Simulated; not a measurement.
Unnamed-code run on a (110) slab of Ta (cut from a parent of space group no. 229; 4 atoms in the cell): self-consistent single point.

Computed with PBE, PAW files (plane waves; the unnamed code).

```yaml
crystal:
  lattice:
    - [2.87217, 0.00000, 0.00000]
    - [-3.82956, 2.70791, 0.00000]
    - [0.00000, 0.00000, 21.03530]
  atoms:
    - { symbol: Ta, position: [0.00000, 0.00000, 0.33277] }
    - { symbol: Ta, position: [0.00000, 0.50000, 0.44426] }
    - { symbol: Ta, position: [0.00000, 0.00000, 0.55574] }
    - { symbol: Ta, position: [0.00000, 0.50000, 0.66723] }
```

Reference input (self-consistent single point, DFT, PBE, plane waves, PAW files): basis.ecutwfc = 420 eV; kpoints.mp_grid.grid = 13 13 1; hamiltonian.xc = pbe; hamiltonian.pseudopotentials = {kind: paw} (the program's default PAW files); scf.occupations.method = gaussian; scf.occupations.width = 0.1 eV. This run's input differs from it in these lines:

Unnamed-code input:
```diff
@@ -13,3 +13,3 @@
 kpoints:
-  mp_grid: { grid: [13, 13, 1] }
+  mp_grid: { grid: [17, 17, 1] }
 hamiltonian:
```

Log, with long lists cut:

```
SCF iter   1: F=—  HF=-39733.378802 eV  |F-HF|=—  |Δ(HF+E_count)|=         —  Δρ=4.43e-2  dr2=4.32e1  ethr=3.10e-3  ⟨swp⟩=8.0  Hψ=12585  notcnv=0
all-band conjugate gradients solve this SCF's bands
preconditioner: auto → LDOS
SCF iter   2: F=—  HF=-39731.051671 eV  |F-HF|=—  |Δ(HF+E_count)|=    2.33e0  Δρ=2.43e-2  dr2=1.05e1  ethr=3.10e-3  ⟨swp⟩=4.2  Hψ=6321  notcnv=0  defer=63
   [... lines left out ...]
SCF iter   6: F=—  HF=-39730.609132 eV  |F-HF|=—  |Δ(HF+E_count)|=   4.12e-6  Δρ=1.39e-4  dr2=9.62e-5  ethr=4.49e-6  ⟨swp⟩=1.5  Hψ=2932  notcnv=0  defer=59
SCF iter   7: F=—  HF=-39730.609106 eV  |F-HF|=—  |Δ(HF+E_count)|=   2.56e-5  Δρ=3.94e-5  dr2=4.46e-6  ethr=1.85e-7  ⟨swp⟩=2.1  Hψ=3858  notcnv=0  defer=59
SCF iter   8: F=—  HF=-39730.609108 eV  |F-HF|=—  |Δ(HF+E_count)|=   1.56e-6  Δρ=1.35e-5  dr2=8.46e-7  ethr=8.57e-9  ⟨swp⟩=3.1  Hψ=4759  notcnv=0  defer=59
SCF iter   9: F=-39730.609108 eV  HF=-39730.609108 eV  |F-HF|=1.34e-8  |Δ(HF+E_count)|=   2.51e-7  Δρ=2.64e-6  dr2=9.74e-9  ethr=1.92e-10  ⟨swp⟩=11.0  Hψ=14630  notcnv=0
SCF 1 converged in 9 iterations: F = -39730.609108 eV  dr2 = 9.74e-9
Free energy (F): -39730.609108 eV
Internal energy: -39730.584288 eV  (E = F + TS)
E sigma→0 (E₀):  -39730.596698 eV
Entropy (-TS):   -0.024820 eV (-6.205 meV/atom)
Fermi energy:    5.673654 eV
--- Forces (eV/Å), atoms counted from 1 ---
  atom   1  Ta    -0.00000000    -0.00000000     0.49735983
  atom   2  Ta     0.00000000    -0.00000000    -0.34740738
  atom   3  Ta    -0.00000000     0.00000000     0.34740738
  atom   4  Ta     0.00000000     0.00000000    -0.49735983
--- Stress (GPa, compression-positive) ---
       -4.030729       0.106951       0.000000
        0.106951      -3.955103       0.000000
        0.000000       0.000000      -2.628747
  P = ⅓ Tr σ = -3.5382 GPa (-35.382 kbar)
  The stress holds the Pulay correction. Without it, at fixed plane waves, as pw.x and ABINIT print it: P = -3.5536 GPa
```

The run converged in 9 iterations. Against the reference run the free energy stays essentially unchanged (within 1 meV/atom) and the largest force goes from 0.524 to 0.497 eV/Å.

The starting cell has typed, rounded lattice constants, without a prior relaxation at this level. The slab is cut from that crystal, and its faces are unrelaxed. Its lattice was rescaled by up to half a per cent. Spin-orbit coupling is off. Spin polarisation is off.
